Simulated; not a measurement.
Response to strain in CdGa2Te4

The reference is CdGa₂Te₄ (space group I-4, No. 82; a = 6.1049 Å, c = 11.7879 Å). Axes: x, y, z lie along a, b, c of the conventional cell.

Strains are applied to the cell and any free atomic positions relax.

Method: PBEsol/PAW, without spin-orbit coupling.

Notes on the quantities. energy relative to the base: free energy F.

```tsv
uniaxial strain ε_zz (%)	energy relative to the base (meV/atom)
0	0.0
0.75	0.2
1.5	1.0
2.25	?
3	4.0
```

### Question
Fit ΔE = Aε² + Bε³ (ε in %) to the rows shown and predict the withheld row.

### Answer
Least squares on the printed values gives A = 0.430 and B = 0.0050 meV/atom (largest residual 0.0 meV/atom); this predicts 2.2 meV/atom, and the run gives 2.3 meV/atom, in agreement.

Whether these cells are dynamically stable was not tested.
